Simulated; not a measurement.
Consider MgO in the rock salt structure (space group Fm-3m, No. 225; a = 4.214 Å).

It is then changed as follows: C replaces 25.0 % of the O, ordered in a cell of 8 atoms (starting symmetry Pmmm) and fully relaxed.

The other end (x = 1) is MgC in the rock salt structure (space group Fm-3m, No. 225; a hypothetical phase, not in the database extracts checked): 12.03 Å³/atom, gap zero; this end may not be an ambient phase.

Levels (PAW): PBEsol (420 eV, no spin-orbit coupling); r2SCAN (500 eV, spin-orbit coupling left out).

The geometry is relaxed with PBEsol.

| Property | Result |
|---|---|
| PBEsol largest site moment | 0.69 μB |
| PBEsol pressure | 0.0 GPa |
| PBEsol magnetic state | ferromagnetic |

Problem. Predict the largest site moment, pressure and magnetic state from r2SCAN.

Solution. The largest site moment grows by 0.06 μB, from 0.69 μB to 0.75 μB; the pressure goes from zero to -0.6 GPa; the magnetic state is still ferromagnetic.

Other magnetic orders, which the real material may have, were not ruled out. Single points use the geometry relaxed with PBEsol. Their cutoffs differ, which shifts pressures a little. These are small ordered cells, not random alloys; other orderings at the same x differ. No phonon test of stability was made. Spin-polarised in the final run: PBEsol Mg4CO3 and r2SCAN Mg4CO3; the other runs are not.
